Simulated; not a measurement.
Start from a 16-atom supercell of Be in the hcp (Mg type) structure (space group P6_3/mmc, No. 194; a = 2.265 Å, c = 3.561 Å) at its relaxed geometry.

The values are results of PBE (PAW, spin-orbit coupling left out), not measurements.

For the base:

The pressure is 0.0 GPa.

The change: one Be atom is added in an open site, starting 1.58 Å from the nearest host atom, atoms relaxed at fixed cell, starting from a slightly rattled geometry.

Problem. What does the calculation give for the final site of the added atom, pressure and largest displacement of a host atom from its site in the perfect cell after the change?

Solution. The final site of the added atom is 11 Be at 1.95–2.44 Å; the pressure goes from zero to 14.1 GPa; the largest displacement of a host atom from its site in the perfect cell comes out as 1.04 Å.

The cell is small, so the values are those of an ordered compound at a high defect concentration; dilute-limit values will differ. The defect cell is not spin-polarised.
